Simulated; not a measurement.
Take V₃Si in the A15 (Cr3Si type) structure (space group Pm-3n, No. 223) as the base.

```
CELL_PARAMETERS angstrom
      4.70117     0.00000     0.00000
      0.00000     4.70117     0.00000
      0.00000     0.00000     4.70117
ATOMIC_POSITIONS crystal
  V  0.25000 0.00000 0.50000
  V  0.75000 0.00000 0.50000
  V  0.00000 0.50000 0.25000
  V  0.00000 0.50000 0.75000
  V  0.50000 0.25000 0.00000
  V  0.50000 0.75000 0.00000
  Si 0.00000 0.00000 0.00000
  Si 0.50000 0.50000 0.50000
```

Cartesian axes are those of the cell as printed.

Computed with PBE, PAW, 420 eV (no spin-orbit coupling).

Before the change:

```
Item                             Result
-----------------------------  --------
Pressure                        0.0 GPa
Band gap                           zero
Shortest interatomic distance  235.1 pm
```

Perturbation: the symmetric strain tensor [-0.0122 -0.0048 -0.0067; -0.0048 -0.0039 -0.0030; -0.0067 -0.0030 0.0017]; the atoms relax in the strained cell.

**Question.** What happens to the pressure?

**Answer.** The pressure (mean of the normal stresses, compression positive) goes from zero to 2.9 GPa.

**Question.** What does the calculation give for the largest internal atomic displacement after the change?

**Answer.** The largest internal atomic displacement amounts to 0.020 Å.

**Question.** How does this affect the band gap?

**Answer.** The band gap remains zero.

**Question.** What happens to the energy relative to the base?

**Answer.** The energy rises by 2.8 meV/atom.

**Question.** What happens to the shortest interatomic distance?

**Answer.** The shortest interatomic distance shrinks by 4.24 pm to 230.8 pm.

Without a gap, meshes like the base's 10×10×10 leave anisotropic stresses uncertain by several tenths of a GPa, and small strain energies with them. Whether these cells are dynamically stable was not tested. Seeded moments were not kept for the base. All final runs are without spin polarisation.
